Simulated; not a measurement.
The reference is Mo in the bcc (W type) structure (space group Im-3m, No. 229; relaxed with 0.1 eV smearing).

```
Mo
1.0
   -1.58057     1.58057     1.58057
    1.58057    -1.58057     1.58057
    1.58057     1.58057    -1.58057
Mo
1
Direct
  0.00000   0.00000   0.00000
```

Cartesian axes are those of the cell as printed.

All numbers come from DFT with PBE, PAW potentials and a 420 eV plane-wave cutoff, spin-orbit coupling left out.

For the base:

The shortest interatomic distance comes out as 5.173 bohr.

Modification: biaxial strain −1.00 %, plane normal [001], relaxed out of plane (Cartesian); in-plane vectors clamped, the third vector and the atoms free.

Q: What does the calculation give for the energy relative to the base after the change?

A: The energy grows by 5.1 meV/atom.

Q: What happens to the shortest interatomic distance?

A: The shortest interatomic distance drops by 0.022 bohr to 5.151 bohr.

Stability against distortions was not tested. All final runs are without spin polarisation.
